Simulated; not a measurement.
## C, response to strain

Start from C in the diamond structure (space group Fd-3m, No. 227; a = 3.572 Å). Axes: x, y, z lie along the cube axes.

Strains are applied to the cell and any free atomic positions relax; under biaxial strain the out-of-plane vector relaxes too.

The values are results of an electronic-structure code, PBE, PAW, cutoff 420 eV, spin-orbit coupling left out, not measurements.

Notes on the quantities. energy relative to the base: free energy F.

```json
[
 {"biaxial strain, plane normal [001], relaxed out of plane (%)": "0", "energy relative to the base (meV/atom)": "0.0"},
 {"biaxial strain, plane normal [001], relaxed out of plane (%)": "0.5", "energy relative to the base (meV/atom)": "1.0"},
 {"biaxial strain, plane normal [001], relaxed out of plane (%)": "1", "energy relative to the base (meV/atom)": "4.0"},
 {"biaxial strain, plane normal [001], relaxed out of plane (%)": "1.5", "energy relative to the base (meV/atom)": "8.9"},
 {"biaxial strain, plane normal [001], relaxed out of plane (%)": "2", "energy relative to the base (meV/atom)": "15.6"},
 {"biaxial strain, plane normal [001], relaxed out of plane (%)": "2.5", "energy relative to the base (meV/atom)": "?"},
 {"biaxial strain, plane normal [001], relaxed out of plane (%)": "3", "energy relative to the base (meV/atom)": "34.5"}
]
```

**Question.** Fit ΔE = Aε² + Bε³ (ε in %) to the rows shown and predict the withheld row.

**Answer.** Least squares on the printed values gives A = 4.06 and B = -0.075 meV/atom (largest residual 0.0 meV/atom); this predicts 24.2 meV/atom, and the run gives 24.2 meV/atom, in agreement.

Whether these cells are dynamically stable was not tested.
